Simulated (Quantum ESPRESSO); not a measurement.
Quantum ESPRESSO is run on MoSe2 (P6_3/mmc, 6 atoms in the cell), and the run fails. The aim is a self-consistent single point with DFT, PBE, plane waves, PSlibrary PAW (PBE) pseudopotentials.

Cell that was meant: a = 3.3736 Å, b = 3.3736 Å, c = 14.0956 Å, α = 90.00°, β = 90.00°, γ = 120.00°.

Part of the input:

```fortran
  ecutrho = 330
  occupations = 'fixed'
  nbnd = 34
&electrons
  conv_thr = 1.0d-10
/
ATOMIC_SPECIES
```

The program printed (abridged):

```
     This program is part of the open-source Quantum ESPRESSO suite
     for quantum simulation of materials; please cite

 %%%%%%%%%%%%%%%%%%%%%%%%%%%%%%%%%%%%%%%%%%%%%%%%%%%%%%%%%%%%%%%%%%%%%%%%%%%%%%
     Error in routine  read_namelists (1):
      bad line in namelist &system: "&electrons" (error could be in the previous line)
 %%%%%%%%%%%%%%%%%%%%%%%%%%%%%%%%%%%%%%%%%%%%%%%%%%%%%%%%%%%%%%%%%%%%%%%%%%%%%%

     stopping ...
```

### Question
From the messages shown, name the fault and mend the input.

### Answer
The fault is a namelist without its closing slash. The reader runs on into the next namelist. To fix it, close the namelist. The program stopped before any SCF iteration.

The sound input it was made from differs as follows (other fixes are possible):
```diff
+/
```

With that input, the run converged in 10 iterations: free energy E − TS -20210.1853 eV; pressure -3.34 GPa; largest force (vector length) 0.379 eV/Å (DFT, PBE, plane waves, PSlibrary PAW (PBE) pseudopotentials).

On the sound input: the starting cell comes from a database of computed structures (which also holds hypothetical and non-ambient phases and stackings), without a prior relaxation at this level. Here the Mo atoms of the two layers lie directly above each other, unlike in the usual 2H stacking of MoSe2 (same space group), where Mo lies above Se. The lattice was rescaled by a random factor within 2.5 % of one. Spin polarisation is off. With a pressure of about -3 GPa the cell is away from its equilibrium volume at this level.
